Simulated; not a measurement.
The parent structure is PbI2 in the CdI2 type structure (space group P-3m1, No. 164).

```yaml
crystal:
  lattice:
    - [4.55901, 0.00000, 0.00000]
    - [-2.27951, 3.94822, 0.00000]
    - [0.00000, 0.00000, 6.97266]
  atoms:
    - { symbol: Pb, position: [0.00000, 0.00000, 0.00000] }
    - { symbol: I, position: [0.33333, 0.66667, 0.27094] }
    - { symbol: I, position: [0.66667, 0.33333, 0.72906] }
```

Method: PBE-D3(BJ) (plane waves to 420 eV, PAW, spin-orbit coupling left out).

Base values:

```
Item               Result
---------------  --------
Volume per atom  41.84 Å³
Band gap          2.18 eV
```

One thing is altered: the layers are restacked (two layers a cell, second shifted by a/√3 one way, start P-3m1; a/√3 is a third of the long diagonal of a hexagonal layer's cell, and shifts in brackets are in units of the in-plane vectors) and relaxed.

Starting cell:

```
CELL_PARAMETERS angstrom
     -2.27951    -3.94822     0.00000
     -2.27951     3.94822     0.00000
      0.00000     0.00000   -13.94533
ATOMIC_POSITIONS crystal
  I  0.66667 0.33333 0.00000
  Pb 0.00000 0.00000 0.86453
  I  0.33333 0.66667 0.72906
  I  0.00000 0.00000 0.50000
  Pb 0.33333 0.66667 0.36453
  I  0.66667 0.33333 0.22906
```

Problem. Estimate the effect on the gap character, energy relative to the base, volume per atom and band gap.

Solution. The gap character (in this cell's own zone, which can be folded) amounts to indirect, K–Γ (83 % along) → Γ; the energy rises by 16 meV/atom; the volume per atom increases by 2.626 Å³ (41.84 Å³ → 44.46 Å³); the band gap goes up by 0.13 eV, from 2.18 eV to 2.31 eV.

With I and Pb present, leaving out spin-orbit coupling can change the band edges. No phonon test of stability was made.

The program is a code for electronic structure.
